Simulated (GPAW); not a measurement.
A working GPAW input for AlSb (F-43m, 2 atoms in the cell) (DFT PBEsol, plane waves, GPAW PAW datasets PBEsol (made by gpaw-setup)):

```python
from ase import Atoms
from ase.units import GPa
from gpaw import GPAW

atoms = Atoms(['Al', 'Sb'],
              cell=[[0.000000, 3.035308, 3.035308],
                    [3.035308, 0.000000, 3.035308],
                    [3.035308, 3.035308, 0.000000]],
              scaled_positions=[[0.000000, 0.000000, 0.000000],
                                [0.750000, 0.750000, 0.750000]],
              pbc=True)

calc = GPAW(mode={'name': 'pw', 'ecut': 600},
            xc='PBEsol',
            kpts={'size': (6, 6, 6), 'gamma': True},
            occupations={'name': 'fermi-dirac', 'width': 0.0},
            nbands=-8,
            convergence={'density': 1e-05, 'bands': -6},
            symmetry={'symmorphic': False, 'tolerance': 0.0005},
            maxiter=120,
            txt='-')

atoms.calc = calc

energy = atoms.get_potential_energy()
print('Energy (eV):', round(energy, 6))
forces = atoms.get_forces()
print('Forces (eV/Ang):')
print(forces.round(5))
stress = atoms.get_stress()
print('Stress (GPa, Voigt):', (stress / GPa).round(4))
```

The run converged in 22 iterations: free energy E − TS (from the program's reference atoms) -9.1393 eV; top of the valence band (on the code's own zero) 4.57 eV; gap on the k-point mesh 1.07 eV; pressure 2.42 GPa. Each of these slips is then made, one at a time:

(1)
```diff
-                                [0.750000, 0.750000, 0.750000]],
-              pbc=True)
+                                [0.750000, 0.750000, 0.750000]])
```

(2)
```diff
-            nbands=-8,
-            convergence={'density': 1e-05, 'bands': -6},
+            nbands=7,
+            convergence={'density': 1e-05},
```

(3)
```diff
-              scaled_positions=[[0.000000, 0.000000, 0.000000],
-                                [0.750000, 0.750000, 0.750000]],
+              positions=[[0.000000, 0.000000, 0.000000],
+                         [0.750000, 0.750000, 0.750000]],
```

Question: How does each altered input end?

Answer: 
(1) Periodic boundary conditions left out. The program stopped before any SCF iteration, with the message: ValueError: K-points can only be used with PBCs!.

(2) Too few bands. The program stopped before any SCF iteration, with the message: ValueError: Too few bands! Electrons: 18.000000, bands: 7.

(3) Fractional and Cartesian coordinates mixed up. The run converged in 32 iterations without an error; against the sound input the free energy goes up by 18.4 eV/atom, the pressure goes from 2.42 to 129.9 GPa, the largest force goes from 0.000 to 105.0 eV/Å and no clean gap remains on the mesh (levels overlap or are partly filled), against 1.07 eV before.

The starting cell comes from a database of computed structures (which also holds hypothetical and non-ambient phases and stackings), without a prior relaxation at this level. Its lattice was rescaled by a random factor within 2.5 % of one. Spin-orbit coupling is off.

Left out of this page: 4 runs of the series outside the window shown, repeating another row's setting, or not comparable.
